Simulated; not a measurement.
# C axis length of CdO (model structure, started from the litharge type, P4/nmm, No. 129, 4 atoms in the cell) at several levels of theory

No measured value is used here. Each level relaxed the cell and atoms itself, and they didn't all end in the same kind of structure: PBE kept an open one (17.4 Å³ per atom), while PBEsol and PBE-D3(BJ) ended in a much denser one (13.6 and 13.9 Å³ per atom) of the same space group.

| level (code) | value (Å) |
|---|---|
| PBE | [?] |
| PBEsol | 3.148 |
| PBE-D3(BJ) | 3.167 |

Question: Fill in the missing entries.

Answer: 
- PBE, value (Å): 3.682

The program's density-functional and Hartree–Fock values are scalar-relativistic unless marked +SOC, with PAW data made under PBE.

A model structure was made by putting elements into a prototype or built by hand; it is no filed structure, need not be a known phase, and can be a saddle point held by its symmetry.
